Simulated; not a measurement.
The reference is La2O3 (space group P-3m1, No. 164; a = 3.906 Å, c = 6.040 Å).

The other end (x = 1) is La₂S₃ (space group P-3m1, No. 164; a hypothetical phase, not in the database extracts checked): 25.55 Å³/atom, gap 2.11 eV; this end may not be an ambient phase.

Level of theory: PBEsol, spin-orbit coupling left out.

Before the change:

Band gap: 3.77 eV

Perturbation: a fraction x = 0.5 of the O sites is given to S, ordered in a cell of 10 atoms (starting symmetry P-3m1) and relaxed within that symmetry. The cell stretches along c (13.19 Å → 15.37 Å) into another structure, with separate La–O and La–S layers: each La has only O or only S as near neighbours.

Starting cell:

```yaml
crystal:
  lattice:
    - [-2.13180, -3.69239, 0.00000]
    - [-2.13180, 3.69239, 0.00000]
    - [0.00000, 0.00000, -13.18547]
  atoms:
    - { symbol: La, position: [0.66667, 0.33333, 0.87732] }
    - { symbol: La, position: [0.66667, 0.33333, 0.37732] }
    - { symbol: La, position: [0.33333, 0.66667, 0.62268] }
    - { symbol: La, position: [0.33333, 0.66667, 0.12268] }
    - { symbol: O, position: [0.00000, 0.00000, 0.00000] }
    - { symbol: S, position: [0.00000, 0.00000, 0.50000] }
    - { symbol: S, position: [0.66667, 0.33333, 0.67699] }
    - { symbol: O, position: [0.66667, 0.33333, 0.17699] }
    - { symbol: O, position: [0.33333, 0.66667, 0.82301] }
    - { symbol: S, position: [0.33333, 0.66667, 0.32301] }
```

Task: How does this affect the gap character?

Result: The gap character (in this cell's own zone, which can be folded) comes out as indirect, A–L (57 % along) → M.

Task: What does the calculation give for the band gap after the change?

Result: The band gap shrinks by 3.657 eV (3.77 eV → 0.12 eV). This is the gap of the layered structure that the cell relaxed into, not that of S mixed into the La2O3 structure.

Task: Estimate the effect on the mixing energy.

Result: The mixing energy comes out as +0.24 eV/atom (to 0.01 eV only: unlike meshes or grids) (against an end that may be hypothetical).

Each cell is one ordered arrangement of few atoms, which overstates ordering effects compared with a random alloy. No phonon test of stability was made. Under x(S) = 0.5, 10 atoms, P-3m1 the cell changed shape so far that it is another structure. The zero or small gap of La4S3O3 can change with the level of theory.
